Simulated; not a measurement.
For SnSe₂ (model structure, started from the anatase type, I4₁/amd, No. 141, 6 atoms in the cell), PBE (plane waves, PAW) gives:

```
Item                                    Result
------------------------------  --------------
equilibrium lattice constant a         5.695 Å
c axis length                         11.226 Å
formation enthalpy              -0.141 eV/atom
```

Q: What does PBE-D3(BJ) (plane waves, PAW) give for the same quantities?

A: 
- lattice constant a: 5.645 Å (drops by 0.9 %)
- lattice parameter c: 10.273 Å (drops by 8.5 %)
- formation enthalpy: -0.111 eV/atom (moves by +0.030 eV/atom)

Changes are worked out from the printed values.

Unless a cell is named, each level is at its own relaxed cell (PBE 30.34, PBE-D3(BJ) 27.28 Å³/atom).

Levels without +SOC leave out spin–orbit coupling, which shifts energies and cells of such heavy elements.

The program's density-functional and Hartree–Fock values are scalar-relativistic unless marked +SOC, with PAW data made under PBE.

A model structure was made by putting elements into a prototype or built by hand; it is no filed structure, need not be a known phase, and can be a saddle point held by its symmetry.
